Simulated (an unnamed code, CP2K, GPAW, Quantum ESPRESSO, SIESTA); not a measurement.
**a (001) slab of Al2Au (cut from a parent of space group no. 225; 6 atoms in the cell) computed with different codes at matched settings**

Self-consistent single point.

```
CELL_PARAMETERS angstrom
      4.22217     0.00000     0.00000
     -4.22217     4.22217     0.00000
      0.00000     0.00000    20.50350
ATOMIC_POSITIONS crystal
  Al 0.50000 0.00000 0.53661
  Al 0.50000 0.50000 0.53661
  Al 0.50000 0.50000 0.39018
  Al 0.50000 0.00000 0.39018
  Au 0.00000 0.00000 0.60982
  Au 0.00000 0.50000 0.46339
```

All programs got the same cell, k-point mesh and kind of occupations (in the unnamed code's words: kpoints.mp_grid.grid = 10 10 1; scf.occupations.method = fermi_dirac; scf.occupations.width = 0.1 eV); potentials, basis and cutoffs are each program's usual ones.

| code | model | largest force (eV/Å) | k-points | cutoff |
|---|---|---|---|---|
| GPAW | PBE, GPAW PAW datasets PBE (gpaw-data 1.0.1) | 0.720 | 31 | 600 eV |
| Quantum ESPRESSO | PBE, GBRV 1.5 ultrasoft (PBE) pseudopotentials | 0.780 | 21 | 40 Ry |
| CP2K | PBE, GPW, DZVP-MOLOPT-SR-GTH basis, GTH-PBE potentials (GTH_POTENTIALS) | 0.622 | 52 | grid 500 Ry |
| SIESTA | GGA PBE, numerical atomic orbitals DZP, PseudoDojo PBE standard norm-conserving potentials (rewritten from UPF to PSML) | 0.688 | 56 | grid 300 Ry |
| unnamed code | PBE, default PAW files | 0.793 | 21 | default |

Size of the force on each atom (eV/Å): Sizes of forces hide their directions.

| code | Al1 | Al2 | Al3 | Al4 | Au5 | Au6 |
|---|---|---|---|---|---|---|
| GPAW | 0.562 | 0.562 | 0.316 | 0.316 | 0.720 | 0.229 |
| Quantum ESPRESSO | 0.568 | 0.568 | 0.294 | 0.294 | 0.780 | 0.232 |
| CP2K | 0.575 | 0.575 | 0.396 | 0.396 | 0.622 | 0.264 |
| SIESTA | 0.600 | 0.600 | 0.374 | 0.374 | 0.688 | 0.235 |
| unnamed code | 0.575 | 0.575 | 0.296 | 0.296 | 0.793 | 0.233 |

The spread over the programs that give each value: largest force within 0.171 eV/Å.

The starting cell comes from a database of computed structures (which also holds hypothetical and non-ambient phases and stackings), without a prior relaxation at this level. The slab is cut from that crystal, and its faces are unrelaxed. Its lattice was rescaled in the plane by a random factor within 2.5 % of one. On the unnamed code's run: Spin-orbit coupling is off. The two faces of this cut differ, and no dipole correction was used.

Question: Why do the programs differ, and what cannot be compared?

Answer: Differences of this kind can come from the potentials, where these differ, and from what each basis and cutoff leave unconverged. The valence holds different numbers of electrons (GPAW 34, Quantum ESPRESSO 34, CP2K 34, SIESTA 50, the unnamed code 50). The zero of total energies and Fermi levels follows the potentials and each program's conventions, so they are not compared here. CP2K and SIESTA use small atom-centred bases, whose incompleteness enters pressures, forces and empty levels differently from a plane-wave cutoff. The programs reduce the same mesh by symmetry to different extents, which changes the work and not the result. In the force vectors, CP2K (by 0.158) and SIESTA (by 0.092) lie more than 0.08 eV/Å from the median of the plane-wave programs.

Left out of this page: ABINIT (failed or unconverged); FLEUR (stopped by limits of time or memory).

Keys are those of the unnamed code.
